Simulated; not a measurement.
Seebeck coefficient (μV/K, mean over directions) of p-type La2O3 (P-3m1) against carrier density, PBEsol, rigid bands. Computed gap 3.77 eV; densities at which minority carriers matter at this gap, or further valleys turn the trend, are left out. Conductivity mass 2.2 mₑ (harmonic mean over directions), N_v = 6.9e20 cm⁻³ at 300 K.

```csv
hole density,300 K,500 K
1e16 cm⁻³,[?],1213
1e17 cm⁻³,953,1015
1e18 cm⁻³,754,816
3e18 cm⁻³,660,[?]
1e19 cm⁻³,556,618
3e19 cm⁻³,462,523
1e20 cm⁻³,[?],420
3e20 cm⁻³,265,327
1e21 cm⁻³,167,227
```

Task: What belongs in the gaps?

Result: 
- 1e16 cm⁻³, 300 K: 1151
- 3e18 cm⁻³, 500 K: 722
- 1e20 cm⁻³, 300 K: 358

Rigid bands with a gap fixed in temperature, one relaxation time for all states, no polarons or phonon drag, and whether or not such doping can be reached. Spin-orbit coupling is left out; where it splits the top of the valence band, N_v and the p-type Seebeck coefficient come out somewhat high without it.
